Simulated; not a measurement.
Start from FeNi$_{3}$ in the Cu3Au type structure (space group Pm-3m, No. 221; a = 3.544 Å; ferromagnetic).

(Cell as relaxed with PBE.)

Levels (PAW): PBE (420 eV, no spin-orbit coupling); r2SCAN (500 eV, spin-orbit coupling left out).

Each level relaxes its own structure.

```
base                      PBE    r2SCAN
-------------------  --------  --------
volume per atom      11.13 Å³  10.85 Å³
lattice parameter a   3.544 Å   3.514 Å
band gap                 zero      zero
largest site moment   2.91 μB   3.19 μB
```

It is then changed as follows: cell and atoms relaxed at a pressure of 1.5 GPa.

| quantity | PBE | r2SCAN |
|---|---|---|
| largest site moment | 2.90 μB | [?] |
| band gap | zero | [?] |
| shortest interatomic distance | 2.500 Å | [?] |

**Question.** Given the PBE results, estimate those of r2SCAN.

**Answer.** 
- largest site moment, r2SCAN: 3.18 μB
- band gap, r2SCAN: zero
- shortest interatomic distance, r2SCAN: 2.479 Å

PBE's largest site moment lies 0.28 μB below r2SCAN's; PBE's shortest interatomic distance lies 0.021 Å above r2SCAN's (0.8 %); the two agree on the band gap. Neither level is exact; r2SCAN is the comparison here, not a measurement.

The magnetic state is the one reached from the starting moments; the real material's order can differ, and small cells can't hold many antiferromagnetic ones. Load acts through the strain it causes; cell and atoms are relaxed under it. Whether these cells are dynamically stable was not tested.
